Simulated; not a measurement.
**How far PBE and r2SCAN part for hypothetical fluorite IrS2, S → Se**

The reference is IrS₂ in the fluorite structure (space group Fm-3m, No. 225; a = 5.8330 Å; a hypothetical phase, not in the database extracts checked).

(Cell as relaxed with PBE.)

Levels (PAW): PBE (420 eV, no spin-orbit coupling); r2SCAN (500 eV, no SOC).

Each level relaxes its own structure.

```json
[
 {"base": "volume per atom", "PBE": "16.54 Å³", "r2SCAN": "16.39 Å³"},
 {"base": "lattice parameter a", "PBE": "5.833 Å", "r2SCAN": "5.815 Å"},
 {"base": "band gap", "PBE": "zero", "r2SCAN": "zero"}
]
```

It is then changed as follows: every S is replaced by Se; the structure is relaxed again.

```json
[
 {"quantity": "volume per atom", "PBE": "19.38 Å³", "r2SCAN": "?"}
]
```

Question: Predict the r2SCAN column.

Answer: 
- volume per atom, r2SCAN: 19.12 Å³

PBE's volume per atom lies 0.26 Å³ above r2SCAN's (1.4 %). Neither level is exact; r2SCAN is the comparison here, not a measurement.

Both levels kept the fluorite symmetry (Fm-3m) of the start; no symmetry-breaking start was tried, so stability is untested. As relaxed here, IrSe2 is a hypothetical phase, not in the database extracts checked. The final runs are not spin-polarised. An odd electron count without spin: IrSe2 and IrS2.
